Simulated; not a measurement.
Start from MgSe in the rock salt structure (space group Fm-3m, No. 225; a = 5.472 Å). Axes: x, y, z lie along the cube axes.

Method: Kohn–Sham DFT with the r2SCAN functional, run with PAW and 500 eV plane waves, without spin-orbit coupling.

Strains are applied to the cell and any free atomic positions relax.

One change was made to it. Results:

```tsv
quantity	base	after
energy relative to the base (free energy F)	0 meV/atom	+5.0 meV/atom
valence-band top at Γ (three highest levels, from the VBM)	0.00, 0.00, 0.00 eV	0.00, -0.21, -0.39 eV
```

What was done to the base?
(A) tensor shear ε_xy = +1.14 %
(B) tensor shear ε_xy = +0.29 %
(C) tensor shear ε_xy = +2.00 %

C, tensor shear ε_xy = +2.00 %. For comparison, the energy relative to the base in the other runs: tensor shear ε_xy = +0.29 % gives +0.1 meV/atom; tensor shear ε_xy = +1.14 % gives +1.6 meV/atom.

The levels and masses belong to the bands next to the band gap. Stability against distortions was not tested.
